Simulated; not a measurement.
A geometry from early in the relaxation of a constructed model of the (111)B surface of zinc-blende BP, P-terminated, 2x2 In adatom at T4 (bottom of the slab: 3 H on 4 bottom sites).

Host crystal: zinc-blende BP, with a band gap (PBE, scalar-relativistic without spin-orbit coupling).

```
CELL_PARAMETERS angstrom
      6.43241     0.00000     0.00000
     -3.21621     5.57063     0.00000
      0.00000     0.00000    30.50000
ATOMIC_POSITIONS crystal
  B  0.33333 0.16667 0.30728
  B  0.83333 0.16667 0.30728
  B  0.33333 0.66667 0.30728
  B  0.83333 0.66667 0.30728
  P  0.16667 0.33333 0.32880
  P  0.66667 0.33333 0.32880
  P  0.16667 0.83333 0.32880
  P  0.66667 0.83333 0.32880
  B  0.16667 0.33333 0.39338
  B  0.66667 0.33333 0.39338
  B  0.16667 0.83333 0.39338
  B  0.66667 0.83333 0.39338
  P  0.00000 0.00000 0.41490
  P  0.50000 0.00000 0.41490
  P  0.00000 0.50000 0.41490
  P  0.50000 0.50000 0.41490
  B  0.00000 0.00000 0.47947
  B  0.50000 0.00000 0.47947
  B  0.00000 0.50000 0.47947
  B  0.50000 0.50000 0.47947
  P  0.33333 0.16667 0.50100
  P  0.83333 0.16667 0.50100
  P  0.33333 0.66667 0.50100
  P  0.83333 0.66667 0.50100
  B  0.33333 0.16667 0.56557
  B  0.83333 0.16667 0.56557
  B  0.33333 0.66667 0.56557
  B  0.83333 0.66667 0.56557
  P  0.16667 0.33333 0.58710
  P  0.66667 0.33333 0.58710
  P  0.16667 0.83333 0.58710
  P  0.66667 0.83333 0.58710
  B  0.16667 0.33333 0.65167
  B  0.66667 0.33333 0.65167
  B  0.16667 0.83333 0.65167
  B  0.66667 0.83333 0.65167
  P  0.00000 0.00000 0.67320
  P  0.50000 0.00000 0.67320
  P  0.00000 0.50000 0.67320
  P  0.50000 0.50000 0.67320
  H  0.33333 0.16667 0.26760
  H  0.83333 0.16667 0.26760
  H  0.33333 0.66667 0.26760
  In 0.16667 0.83333 0.73240
```

Set-up: 44 atoms, 14.2 Å thick at the start with caps and adatoms; mesh 4x4x1; 0.025 eV smearing; dipole correction on; one frame; held to the start's symmetry, so lower structures may exist; no spin, no spin-orbit, no U.

**Question.** Which of the free atoms feel forces over three tenths of the largest in PBE, and what are they? Held atoms (counted from 1): 9, 10, 11, 12, 13, 14, 15, 16.

**Answer.** 

```tsv
atom	Fx (eV/Å)	Fy	Fz
B4	0.01	0.00	3.40
In44	0.00	0.00	1.73
P7	0.21	0.12	-1.56
P6	0.00	-0.26	-1.55
P8	-0.22	0.13	-1.55
B35	0.00	0.00	-1.32
```
